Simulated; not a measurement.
Start of a relaxation of a bare Fe wire along [111], 19 atoms a period:

```xyz
19
Lattice="20.5000 0.0000 0.0000 0.0000 19.5000 0.0000 0.0000 0.0000 2.4509" Properties=species:S:1:pos:R:3 pbc="T T T"
Fe     5.6286     9.7500     1.6339
Fe     6.7840     7.7489     0.0000
Fe     6.7840    11.7511     0.0000
Fe     7.9393     5.7478     0.8169
Fe     7.9393     9.7500     0.8169
Fe     7.9393    13.7522     0.8169
Fe     9.0947     7.7489     1.6339
Fe     9.0947    11.7511     1.6339
Fe    10.2500     5.7478     0.0000
Fe    10.2500     9.7500     0.0000
Fe    10.2500    13.7522     2.4508
Fe    11.4053     7.7489     0.8169
Fe    11.4053    11.7511     0.8169
Fe    12.5607     5.7478     1.6339
Fe    12.5607     9.7500     1.6339
Fe    12.5607    13.7522     1.6339
Fe    13.7160     7.7489     2.4508
Fe    13.7160    11.7511     2.4508
Fe    14.8714     9.7500     0.8169
```
Starting moments (μB, in the order of the record's atoms Fe Fe Fe Fe Fe Fe Fe Fe Fe Fe Fe Fe Fe Fe Fe Fe Fe Fe Fe): 2.7 2.7 2.7 2.7 2.7 2.7 2.7 2.7 2.7 2.7 2.7 2.7 2.7 2.7 2.7 2.7 2.7 2.7 2.7.

All values below come from PBE (plane waves to 420 eV, PAW). Mesh 1×1×26. Collinear spin, started with parallel moments. It repeats along c; a and b span vacuum. An idealised model, cut from the bulk lattice. No Hubbard term is applied. Fermi–Dirac width 0.05 eV. Atoms and the period are free.

**Question.** What does it relax into, and how much energy is released?

**Answer.** The free energy falls by 0.134 eV a period.

```xyz
19
Lattice="20.5000 0.0000 0.0000 0.0000 19.5000 0.0000 0.0000 0.0000 2.4504" Properties=species:S:1:pos:R:3 pbc="T T T"
Fe     5.6893     9.7500     1.5412
Fe     6.7645     7.7376     0.0000
Fe     6.7645    11.7624     0.0000
Fe     7.9696     5.8003     0.9092
Fe     7.9373     9.7500     0.7989
Fe     7.9696    13.6997     0.9092
Fe     9.0937     7.7472     1.6515
Fe     9.0937    11.7528     1.6515
Fe    10.2500     5.7253     0.0000
Fe    10.2500     9.7500     0.0000
Fe    10.2500    13.7747     2.4504
Fe    11.4063     7.7472     0.7989
Fe    11.4063    11.7528     0.7989
Fe    12.5304     5.8003     1.5412
Fe    12.5627     9.7500     1.6515
Fe    12.5304    13.6997     1.5412
Fe    13.7355     7.7376     2.4504
Fe    13.7355    11.7624     2.4504
Fe    14.8107     9.7500     0.9091
```
